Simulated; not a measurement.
Unnamed-code run on KI (Fm-3m, 2 atoms in the cell): self-consistent single point.

Method: HSE06, PAW files made with PBE (plane waves; the unnamed code).

```yaml
crystal:
  lattice:
    - [0.00000, 3.55448, 3.55448]
    - [3.55448, 0.00000, 3.55448]
    - [3.55448, 3.55448, 0.00000]
  atoms:
    - { symbol: K, position: [0.00000, 0.00000, 0.00000] }
    - { symbol: I, position: [0.50000, 0.50000, 0.50000] }
```

Reference input (self-consistent single point, DFT, HSE06, plane waves, PAW files made with PBE): basis.ecutwfc = 420 eV; kpoints.mp_grid.grid = 6 6 6; hamiltonian.xc = hse06; hamiltonian.pseudopotentials = {kind: paw} (the program's default PAW files); scf.occupations.method = fixed. This run's input differs from it in these lines:

Unnamed-code input:
```diff
@@ -9,3 +9,3 @@
 basis:
-  ecutwfc: 420.0
+  ecutwfc: 250.0
 kpoints:
```

Output (repeated stretches shortened):

```
   [... inner SCF lines left out ...]
SCF 1 stopped early in 4 iterations: F = -9053.112880 eV  dr2 = 6.42e-4
Functional: x = pbe(κ = 0.804, μ = 0.2195149727645171) + 0.25 (exact − pbe) at short range (hse, ω = 0.20786987370883472 Å⁻¹), c = pbe(β = 0.06672455060314922); HSE06 as pw.x's `hse` composes it (authors' and Libxc's form: `xc: wpbeh`)
Exchange kernel: α = 0.2500, screened, ω = 0.2079 Å⁻¹, Wigner–Seitz truncation, v(0) = 1046.9275 eV·Å³, q-mesh 6×6×6, nearest image of the exchange supercell L = 30.16 Å, pair-density grid 18×18×18, without the augmentation charges, whose exchange [...]
SCF 2 stopped early in 5 iterations: F = -9058.835019 eV  dr2 = 2.66e-7
hybrid outer 1: dexx = +2.475e-3 eV, tail = 1.21e-5 eV
Exchange kernel: α = 0.2500, screened, ω = 0.2079 Å⁻¹, Wigner–Seitz truncation, v(0) = 1046.9275 eV·Å³, q-mesh 6×6×6, nearest image of the exchange supercell L = 30.16 Å, pair-density grid 18×18×18, without the augmentation charges, whose exchange [...]
SCF 3 converged in 3 iterations: F = -9058.835034 eV  dr2 = 7.32e-9
hybrid outer 2: dexx = +9.709e-8 eV, tail = 1.93e-8 eV, Δε = 1.21e-3 eV (about 7.13e-5 eV left of the loop's levels)
the search or the solves at the SCF's close seem to have found levels that the self-consistency loop had missed (the run counts 1) …
hybrid SCF converged: 2 outer / 8 inner (+4 warm-up), last move |dexx| = 9.71e-8 eV, tail = 1.93e-8 eV
Stability not checked (fock_operator)
Free energy (F): -9058.835034 eV
Frozen-core exchange: fock
Internal energy: -9058.835034 eV  (E = F + TS)
E sigma→0 (E₀):  -9058.835034 eV
Fermi energy:    1.447202 eV
--- Forces (eV/Å), atoms counted from 1 ---
  atom   1  K      0.00000000     0.00000000     0.00000000
  atom   2  I      0.00000000    -0.00000000    -0.00000000
--- Stress (GPa, compression-positive) ---
        0.241698       0.000000       0.000000
        0.000000       0.241698       0.000000
        0.000000      -0.000000       0.241698
  P = ⅓ Tr σ = 0.2417 GPa (2.417 kbar)
  The stress holds the Pulay correction. Without it, at fixed plane waves, as pw.x and ABINIT print it: P = -9.0361 GPa
```

The run converged, with 12 iterations in all over 3 SCF loops. Against the reference run the free energy goes up by 349 meV/atom, the pressure hardly changes (0.17 to 0.24 GPa) and the gap on the mesh goes from 4.919 to 4.907 eV.

The starting cell comes from a database of computed structures (which also holds hypothetical and non-ambient phases and stackings), without a prior relaxation at this level. Its lattice was rescaled by a random factor within 2.5 % of one. Spin-orbit coupling is off. The unnamed code's pressure includes its estimate of the finite-basis (Pulay) stress. Without the estimate this run gives -9.04 GPa. The cutoff lies below the one recommended for these files.
